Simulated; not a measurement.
Adsorption energy and surface dipole of Cl on the 1x1 (0001) surface of PdCoO2 (cut with top plane Pd), one in a 1x1 cell, started at the site 'top Pd', worked from the runs' numbers; total energies count from the potentials' own zero.

Host crystal: PdCoO2, a metal or without a clear band gap (PBE).

Computed with PBE (plane waves to 420 eV, PAW).

Slab: 10 atoms, 12.1 Å thick at the start under the adsorbate; k 12x12x1, smearing 0.1 eV, dipole-corrected; 4 atoms held, the rest relaxed; symmetry of the start imposed; no spin (magnetic order not tried), no spin-orbit, no U, no dispersion correction. At the end it is bonded to Pd. In PBE it is, or lies within 0.03 eV of, the lowest of the starts that converged.

```
quantity                                                            value
----------------------------------------------------------  -------------
slab with the adsorbate                                     -34515.732 eV
clean slab, same cell and mesh                              -33435.390 eV
reference, ½ Cl2(g)                                          -1079.444 eV
area of the cell                                                  7.10 Å²
change of the step from the bottom to the top vacuum level       1.015 eV
```

Q: What is the adsorption energy against this reference?

A: E(slab + adsorbate) − E(slab) − E(reference) = -0.90 eV, so in this state the adsorbate is more stable than in the reference, at a coverage of 14.09 a nm².

Q: What dipole does adsorption add to the slab along the outward normal (Helmholtz relation, ε₀ = 0.005526 e/(V·Å))?

A: p = −ε₀·A·ΔV = -0.040 e·Å = -0.19 D; its negative end points to the vacuum, which raises the vacuum level.
